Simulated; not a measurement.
## HgS, element substitutions

The parent structure is HgS (space group P3_221, No. 154; a = 4.465 Å, c = 9.758 Å).

Each row replaces one element on all its sites; cell and atoms are relaxed.

Method: plane-wave PAW DFT at the PBE level (unnamed code 420 eV), scalar-relativistic without spin-orbit coupling.

```
change      density  shortest interatomic distance       space group
-------  ----------  -----------------------------  ----------------
base     6.88 g/cm³                        2.373 Å  P3_221 (No. 154)
Hg → Au  9.74 g/cm³                        2.393 Å  P3_221 (No. 154)
S → Se   7.73 g/cm³                        2.518 Å  P3_221 (No. 154)
Hg → Tl  7.81 g/cm³                        2.929 Å   Fm-3m (No. 225)
```

A substituted structure can be a hypothetical phase: it was relaxed in the symmetry of its start and not tested for stability. Run without spin polarisation: AuS (odd electron count) and TlS (odd electron count).
